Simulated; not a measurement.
Pair distribution function (C-Si) of SiC (zinc blende; 3C polytype), cell Si32C32, started from the crystal [in the run: it stayed crystalline; mean temperature 293 K (target 300 K); density 3.20 g/cm³; Γ point only, which a denser mesh shifts by -0.2 GPa in pressure and 0.03 eV/Å in forces], from MD at 293 K. These are r2SCAN (plane waves, PAW) values and carry that method's errors. Volume per atom 10.40 Å³, mean pressure -0.2 GPa.

```
r (Å)  g(r)
-----  ----
1.14   0.00
1.18   0.00
1.22   0.00
1.26   0.00
1.30   0.00
1.34   0.00
1.38   0.00
1.42   0.00
1.46   0.00
1.50   0.00
1.54   0.00
1.58   0.00
1.62   0.00
1.66   0.00
1.70   0.00
1.74   0.00
1.78   0.35
1.82   4.33
1.86   14.4
1.90   16.9
1.94   8.35
1.98   1.77
2.02   0.18
2.06   0.00
2.10   0.00
2.14   0.00
2.18   0.00
2.22   0.00
2.26   0.00
2.30   0.00
2.34   0.00
2.38   0.00
2.42   0.00
2.46   0.00
2.50   0.00
2.54   0.00
2.58   0.00
2.62   0.00
2.66   0.00
2.70   0.00
2.74   0.00
2.78   0.00
2.82   0.00
2.86   0.00
2.90   0.00
2.94   0.00
2.98   0.00
3.02   0.00
3.06   0.00
3.10   0.00
3.14   0.00
3.18   0.00
3.22   0.00
3.26   0.00
3.30   0.00
3.34   0.00
3.38   0.00
3.42   0.03
3.46   0.28
3.50   1.37
3.54   4.22
3.58   8.23
3.62   10.2
3.66   8.09
3.70   3.96
3.74   1.23
3.78   0.25
3.82   0.02
3.86   0.00
3.90   0.00
3.94   0.00
3.98   0.00
4.02   0.00
4.06   0.00
4.10   0.00
4.14   0.00
4.18   0.00
4.22   0.00
4.26   0.00
4.30   0.00
4.34   0.00
```

### Question
From these data, give where the first shell ends and the number of neighbours in it.

### Answer
g is nil from 2.1 to 3.4 Å, so any cut there serves; 4.0 Si round each C and 4.0 C round each Si in the shell, from n = 4πρ∫r²g(r)dr, where ρ is the number density of the neighbouring species alone, half that of all atoms.
